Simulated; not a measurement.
**Ge on the As site (Ge_As) in zinc-blende BAs**

All values below come from PBE, PAW (plane waves to 420 eV). Cell: 64 sites, 2×2×2; final energies on a 2×2×2 shifted mesh. Site at the start: the As site. Charged cells carry a point-charge image correction with potential alignment at far atoms. Dielectric constants: PBE linear response of the host. Host gap at this level: 1.20 eV. These values are not converged in cell size to better than tenths of an eV. PBE underestimates the host's gap, which shifts levels and can delocalise carriers. Spin–orbit coupling is left out. Each state is the lowest found from its start.

```json
[
 {"charge": "+1*", "moment (μB)": "not spin-polarised", "largest move off a lattice site (Å)": "0.03", "image correction with alignment (eV)": "–"},
 {"charge": "0*", "moment (μB)": "fractional", "largest move off a lattice site (Å)": "0.02", "image correction with alignment (eV)": "–"},
 {"charge": "−1", "moment (μB)": "not spin-polarised", "largest move off a lattice site (Å)": "0.01", "image correction with alignment (eV)": "0.24"}
]
```

* At this level the carrier isn't localised at the defect: at charge +1 holes occupy the valence band; at charge 0 holes occupy the valence band. Such a state is shallow or no state of the defect, and this cell gives it no level.

Starting moments that weren't kept: charge 0 began with 1 μB and ended with 0.3.

Flagged in the runs: a doubtful potential alignment.
